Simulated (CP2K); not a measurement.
Variants of one calculation on KLaS₂ (R-3m, 4 atoms in the cell)

```
CELL_PARAMETERS angstrom
      7.71329     0.00000     0.00000
      6.53409     4.09885     0.00000
      6.53409     1.87980     3.64238
ATOMIC_POSITIONS crystal
  S  0.23718 0.23718 0.23718
  S  0.76282 0.76282 0.76282
  La 0.50000 0.50000 0.50000
  K  0.00000 0.00000 0.00000
```

Base run A: PBEsol, GPW, DZVP-MOLOPT-SR-GTH basis, GTH-PBE potentials (GTH_POTENTIALS) in CP2K, self-consistent single point.

Its settings: CUTOFF = 500 Ry; REL_CUTOFF = 60 Ry; SMEAR/METHOD = MARZARI_VANDERBILT; SIGMA = 0.1 eV; KPOINTS/SCHEME = MONKHORST-PACK 4 4 4; GAMMA_CENTERED = T; XC_FUNCTIONAL = PBE:PBESOL; S/BASIS_SET = DZVP-MOLOPT-SR-GTH-q6; S/POTENTIAL = GTH-PBE-q6; La/BASIS_SET = DZVP-MOLOPT-SR-GTH-q11; La/POTENTIAL = GTH-PBE-q11; K/BASIS_SET = DZVP-MOLOPT-SR-GTH-q9; K/POTENTIAL = GTH-PBE-q9; METHOD = GPW; EPS_DEFAULT = 1e-11; NGRIDS = 5; SCF_GUESS = ATOMIC; EPS_SCF = 1e-06; MAX_SCF = 100; ADDED_MOS = 6.

The starting cell comes from a database of published, mostly measured structures (it also holds non-ambient and calculated ones), without a prior relaxation at this level. Values carry the incompleteness of an atom-centred basis. The potentials were made for another functional than the one used.

ΔF is the free energy per atom less that of run A. 

Run A gave: pressure (GPa) -0.58; largest force (eV/Å) 0.107; gap on the mesh (eV) 2.343.

Runs:
- B: lattice scaled by 1.015; CUTOFF: 500 Ry → 300 Ry
- C: ADDED_MOS: 6 → 1
- D: FULL_GRID: default → T
- E: 1x1x1 supercell at the Gamma point; MAX_SCF: 100 → 30; ADDED_MOS: 6 → default; MIXING/METHOD: BROYDEN_MIXING → default; MIXING/ALPHA: 0.3 → default; MIXING/NBUFFER: 12 → default; SMEAR/METHOD: MARZARI_VANDERBILT → default; and 5 further keys
- F: MIXING/BETA: default → 1.5 1/bohr
- G: EPS_SCF: 1e-06 → 0.001
- H: XC_SMOOTH_RHO: default → NN10; XC_DERIV: default → NN10_SMOOTH

Problem. What does run H change against A?

Solution. The free energy rises by 175 meV/atom, the pressure goes from -0.58 to -1.23 GPa, the largest force moves little (0.107 to 0.104 eV/Å) and the gap on the mesh hardly changes (2.343 to 2.338 eV).

Problem. What does run E change against A?

Solution. The free energy goes up by 662 meV/atom, the pressure goes from -0.58 to 1.58 GPa, the largest force goes from 0.107 to 3.231 eV/Å and the gap on the mesh goes from 2.343 to 3.532 eV.

Problem. What does run B change against A?

Solution. The free energy rises by 13.5 meV/atom, the pressure goes from -0.58 to -2.63 GPa, the largest force goes from 0.107 to 0.321 eV/Å and the gap on the mesh goes from 2.343 to 2.371 eV.

| run | ΔF (meV/atom) | pressure (GPa) | largest force (eV/Å) | gap on the mesh (eV) |
|---|---|---|---|---|
| A | 0.00 | -0.58 | 0.107 | 2.343 |
| B | 13.5 | -2.63 | 0.321 | 2.371 |
| C | 0.00 | -0.58 | 0.107 | 2.343 |
| D | 0.00 | -0.58 | 0.107 | 2.343 |
| E | 661.9 | 1.58 | 3.231 | 3.532 |
| F | 0.00 | -0.58 | 0.107 | 2.343 |
| G | 0.00 | -0.58 | 0.107 | 2.342 |
| H | 175.3 | -1.23 | 0.104 | 2.338 |
